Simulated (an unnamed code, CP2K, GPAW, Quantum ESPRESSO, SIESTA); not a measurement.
**Code comparison for HgS (F-43m, 2 atoms in the cell)**

Self-consistent single point.

```
CELL_PARAMETERS angstrom
      0.00000     2.96580     2.96580
      2.96580     0.00000     2.96580
      2.96580     2.96580     0.00000
ATOMIC_POSITIONS crystal
  Hg 0.00000 0.00000 0.00000
  S  0.25000 0.25000 0.25000
```

All programs got the same cell, k-point mesh and kind of occupations (in the unnamed code's words: kpoints.mp_grid.grid = 8 8 8; scf.occupations.method = fermi_dirac; scf.occupations.width = 0.1 eV); potentials, basis and cutoffs are each program's usual ones.

| code | model | pressure (GPa) | k-points | cutoff |
|---|---|---|---|---|
| GPAW | PBE, GPAW PAW datasets PBE (gpaw-data 1.0.1) | 2.10 | 29 | 600 eV |
| Quantum ESPRESSO | PBE, PSlibrary ultrasoft (PBE) pseudopotentials | 1.78 | 29 | 50 Ry |
| SIESTA | GGA PBE, numerical atomic orbitals DZP, PseudoDojo PBE standard norm-conserving potentials (rewritten from UPF to PSML) | 1.16 | 296 | grid 350 Ry |
| CP2K | PBE, GPW, DZVP-MOLOPT-SR-GTH basis, GTH-PBE potentials (GTH_POTENTIALS) | 2.39 | 260 | grid 500 Ry |
| unnamed code | PBE, PAW files | 1.61 | 29 | default |

No clean gap comes from GPAW, Quantum ESPRESSO, SIESTA, CP2K and the unnamed code: levels at the Fermi energy touch, overlap or are partly filled at this smearing.

The spread over the programs that give each value: pressure within 1.23 GPa.

The starting cell comes from a database of computed structures (which also holds hypothetical and non-ambient phases and stackings), without a prior relaxation at this level. Its lattice was rescaled by a random factor within 2.5 % of one. On the unnamed code's run: Spin-orbit coupling is off. The run gives no clean gap (levels at the Fermi energy touch, overlap or are partly filled at this smearing), which alone does not show that the compound is a metal.

**Question.** Why do the programs differ, and what cannot be compared?

**Answer.** Differences of this kind can come from the potentials, where these differ, and from what each basis and cutoff leave unconverged. The valence holds different numbers of electrons (GPAW 24, Quantum ESPRESSO 18, SIESTA 26, CP2K 18, the unnamed code 26). The zero of total energies and Fermi levels follows the potentials and each program's conventions, so they are not compared here. SIESTA and CP2K use small atom-centred bases, whose incompleteness enters pressures, forces and empty levels differently from a plane-wave cutoff. The unnamed code's pressure is given at a fixed set of plane waves, as the other plane-wave codes print theirs; with its correction for the finite basis it is 1.64 GPa. The programs reduce the same mesh by symmetry to different extents, which changes the work and not the result.

Left out of this page: ABINIT (with a known weakness of the program); Elk and FLEUR (not drawn, or without a comparable value).

Keys are those of the unnamed code.
